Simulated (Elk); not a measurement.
Worked example: self-consistent single point of ZrVCr (Imma, 6 atoms in the cell) in Elk.

Method of the run: PBEsol, spin-orbit coupling in second variation, all-electron FP-LAPW, Elk's shipped species files, APW+lo basis with extra local orbitals in Elk.

```xyz
6
Lattice="-2.5025 2.6723 3.6498 2.5025 -2.6723 3.6498 2.5025 2.6723 -3.6498" Properties=species:S:1:pos:R:3 pbc="T T T"
Zr     2.5025    -1.3361     2.7555
Zr     0.0000     4.0084     0.8943
V      0.0000     0.0000     3.6498
V      2.5025     0.0000     0.0000
Cr     1.2513     1.3361     1.8249
Cr    -1.2513     1.3361     1.8249
```

Reference input (self-consistent single point, DFT, PBEsol, all-electron FP-LAPW, Elk's shipped species files, APW+lo basis with extra local orbitals): xctype = 22; rgkmax = 8; stype = 0; swidth = 0.00367493 Ha; ngridk = 5 5 5; gmaxvr = 16 1/bohr; nxlo = 2; lorbcnd = true; lmaxi = 3. This run's input differs from it in these lines:

```diff
@@ -5,2 +5,5 @@
   22
+
+spinorb
+  .true.
 
@@ -20,2 +23,5 @@
   3
+
+nempty
+  10
```

The program printed (abridged):

```
│ Self-consistent loop started │
│ Loop number : 1 │
 total energy                :     -11175.7289682
 total moment                :   0.2117197901E-21 -0.2859695414E-19 -0.8963567689E-23
│ Loop number : 2 │
 total energy                :     -11175.2045436
 total moment                :   0.5363708797E-23 -0.3865206725E-19 -0.3968114989E-23
RMS change in Kohn-Sham potential (target) :   0.5419060796     (  0.1000000000E-05)
Absolute change in total energy (target)   :   0.5244245242     (  0.1000000000E-03)
│ Loop number : 3 │
 total energy                :     -11182.8207404
   [... lines left out ...]
 total energy                :     -11190.8999476
 total moment                :   0.2419195072E-21 -0.2324985086E-20 -0.6099508108E-22
RMS change in Kohn-Sham potential (target) :   0.7729399737E-06 (  0.1000000000E-05)
Absolute change in total energy (target)   :   0.2219589805E-03 (  0.1000000000E-03)
│ Loop number : 19 │
 total energy                :     -11190.8999760
 total moment                :   0.5604329068E-21 -0.4845104698E-20  0.4302719344E-22
RMS change in Kohn-Sham potential (target) :   0.7456730456E-06 (  0.1000000000E-05)
Absolute change in total energy (target)   :   0.8388837523E-04 (  0.1000000000E-03)
Convergence targets achieved

│ Loop number : 20 │

Energies :
 Fermi                       :     0.338123317765
 xc effective B-field        :    -0.585961245917E-09
 external B-field            :      0.00000000000
 total energy                :     -11190.8999932
 (external B-field energy excluded from total)

Density of states at Fermi energy :    236.2192992
 (states/Hartree/unit cell)

Estimated indirect band gap :   0.5790608760E-03
 from k-point     25 to k-point      3
Estimated direct band gap   :   0.2629584432E-02
 at k-point      5

Charges :
 core                        :    96.00000000
 valence                     :    78.00000000
 interstitial                :    9.196725521
 muffin-tins (core leakage)
  species :    1 (Zr)
   atom    1                 :    37.99270349     (  0.2887415192E-05)
   [... lines left out ...]
  species :    3 (Cr)
   atom    1                 :   0.3987426730E-23  0.2636073725E-05 -0.3688937158E-23
   atom    2                 :  -0.3987426730E-23 -0.2636073725E-05 -0.3688937158E-23
 total in muffin-tins        :   0.4235164736E-21 -0.8470329473E-21  0.2014211628E-22
 total moment                :   0.2380517715E-22 -0.5966755667E-20  0.1082983381E-21

│ Self-consistent loop stopped │
```

The run converged in 20 iterations. The count includes the last loop, which Elk runs after its targets are met. 

The starting cell comes from a database of computed structures (which also holds hypothetical and non-ambient phases and stackings), without a prior relaxation at this level. Its lattice was rescaled by a random factor within 2.5 % of one. Values depend on the basis (sphere radii, cutoffs, local orbitals), which need not be converged. The log's line on a gap gives a spacing of levels on this mesh, which the program prints for metals too.

Cost on one core of a shared machine: roughly 5 min.
